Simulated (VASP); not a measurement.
# InP: energy against strain

InP (zinc blende, F-43m, 25.712 Å³/atom and stress up to 0.05 GPa in the relaxed cell, cube axes along x, y and z) under an equal strain ε along x and y, with z held. r2SCAN in VASP (plane waves, PAW), 480 eV, 10×10×10 Γ-centred mesh, Gaussian smearing 0.05 eV; ions are relaxed, or left where forces stay under 0.02 eV/Å, within the symmetry of each cell.

Here s stands for strain and y for E less E0.

```csv
strain (%),E less E0 (meV/atom)
-1.50,6.08
-1.00,2.76
-0.50,0.75
0.00,0.00
0.50,0.48
1.00,2.12
1.50,4.91
3.00,?
```

Task: Using a parabola, estimate the missing y at s = 3.00 from the other rows, showing the fit.

Result: Least squares gives y = 0.002 - 0.3614·s + 2.4410·s². Residuals (row less fit): 0.044, -0.044, -0.043, -0.002, 0.048, 0.038, -0.042; standard error 0.053 (degrees of freedom: 4). Twice the quadratic coefficient over the volume, 2 × 2.4410 meV × 10⁴ × 0.1602 / 25.712 Å³, is the elastic constants 2(C11 + C12) = 304 ± 3 GPa (± standard error of the fit, which holds the terms cut off). At the withheld row, y = 0.002 - 0.3614 × 3.0 + 2.4410 × 3.0² = 20.887 meV/atom. The calculation gives 19.68 meV/atom, 1.207 meV/atom below the prediction (6.1 % of the range of y in the table). The row lies outside the fitted rows, so this is an extrapolation. From the scatter of the fitted rows alone, a prediction at this place has a standard error of 0.203 meV/atom, so the miss is 5.9 times that.

A polynomial of degree 3 through the 12 other runs of the series gives 19.64 there, so most of the miss is curvature that the fit leaves out. Rows are the converged runs of the series near zero and its far end; series whose fitted rows scatter by over a few per cent of the range, as at a crossing or softening among them, aren't shown in this form, nor equations of state whose B0' disagrees with the runs' pressures. Most that stay on the fit to the last digits aren't either.
